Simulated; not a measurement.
HfO2: response to strain

The reference is HfO2 in the fluorite structure (space group Fm-3m, No. 225).

```
CELL_PARAMETERS angstrom
      0.00000     2.52945     2.52945
      2.52945     0.00000     2.52945
      2.52945     2.52945     0.00000
ATOMIC_POSITIONS crystal
  Hf 0.00000 0.00000 0.00000
  O  0.25000 0.25000 0.25000
  O  0.75000 0.75000 0.75000
```

Cartesian axes are those of the cell as printed.

Strains are applied to the cell and any free atomic positions relax; under biaxial strain the out-of-plane vector relaxes too.

Level of theory: Kohn–Sham DFT with the r2SCAN functional, run with PAW and 500 eV plane waves, no SOC, earlier PAW set.

Notes on the quantities. pressure: mean of the normal stresses, compression positive.

```tsv
case	shortest interatomic distance	hole mass	gap character	pressure
base	2.191 Å	0.28 mₑ along k, 2.9 mₑ across (at X)	direct at X	0.00 GPa
biaxial strain −0.55 %, plane normal [001], relaxed out of plane	2.184 Å	–	direct at X	2.49 GPa
biaxial strain +1.57 %, plane normal [001], relaxed out of plane	2.210 Å	0.29 mₑ along k, 2.8 mₑ across (at M)	direct at M	-6.62 GPa
isotropic strain −1.98 %	2.147 Å	0.28 mₑ along k, 2.8 mₑ across (at X)	direct at X	18.42 GPa
isotropic strain −1.37 %	2.161 Å	0.28 mₑ along k, 2.8 mₑ across (at X)	direct at X	(withheld)
isotropic strain −0.69 %	2.175 Å	0.28 mₑ along k, 2.9 mₑ across (at X)	direct at X	(withheld)
isotropic strain +0.81 %	2.208 Å	0.29 mₑ along k, 3.0 mₑ across (at X)	direct at X	-6.24 GPa
uniaxial strain ε_xx = −4.68 %	2.157 Å	0.28 mₑ along k, 2.5 mₑ across (at M)	indirect, M → Γ	14.46 GPa
tensor shear ε_xz = −0.71 %	2.183 Å	0.28 mₑ along k, 2.9 mₑ across (at X)	direct at X	0.03 GPa
tensor shear ε_xz = +3.77 %	2.152 Å	–	direct at X	0.85 GPa
```

**Question.** Some entries are withheld; estimate them.

**Answer.** 
- isotropic strain −1.37 %, pressure: 12.22 GPa
- isotropic strain −0.69 %, pressure: 5.88 GPa

With Hf present, leaving out spin-orbit coupling can change the band edges. Effective masses come from finite differences of ±0.01 Å⁻¹. Along k means along the line from Γ to the band edge. No phonon test of stability was made. This is not the structure that HfO2 has at room temperature and ambient pressure. Labels are those of the standard path for the cell's own space group.
